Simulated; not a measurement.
## Step by step: formation energy of InP (Imm2) from the elements

Subject: the formation energy of InP (Imm2) from the elements. Reaction: P (black phosphorus) + In (I4/mmm) → InP (Imm2). A negative value means that the right-hand side lies lower. The value is per atom of the solid.

InP (Imm2), 4 atoms in the cell, is zinc blende InP under strain, not a phase of its own: the lattice is held at the given values and only the atoms are relaxed. Conventional cell: a = 3.995 Å, b = 4.311 Å, c = 5.650 Å, α = β = γ = 90.00°.

Method: PAW, neutral cells at 0 K with nuclei at rest, on structures from PBE+D3(BJ). The program runs with its PAW set soft_1. Other levels take these structures. The lattices are those relaxed with PBE+D3(BJ) or held as stated, so at other levels the solids can be strained, which adds to the spread. The PBE runs carried a D3(BJ) dispersion term, which is taken off here; the LDA runs had none. Space groups of crystals are read within 0.01 Å. The runs are scalar-relativistic, without spin-orbit coupling.

Total energies of the cells in eV, at zero smearing width. They compare only within one column; the weights balance every element.

```
cell                  atoms  weight           PBE           LDA
--------------------  -----  ------  ------------  ------------
InP (Imm2)                4      +2  -12707.91771  -12367.10907
P (black phosphorus)      4      −1   -3022.56188   -2903.82963
In (I4/mmm)               1      −4   -5597.90475   -5457.20163
```

PBE: 2 × (-12707.91771) − (-3022.56188) − 4 × (-5597.90475) = -1.655 eV; dividing by 8 atoms gives -0.21 eV/atom.

LDA: 2 × (-12367.10907) − (-2903.82963) − 4 × (-5457.20163) = -1.582 eV; dividing by 8 atoms gives -0.20 eV/atom.

What follows from the PBE value: A formula unit of InP has 2 atoms, so in this strained cell it forms with -0.2068 × 2 = -0.414 eV, or -39.9 kJ/mol at 96.485 kJ/mol per eV.
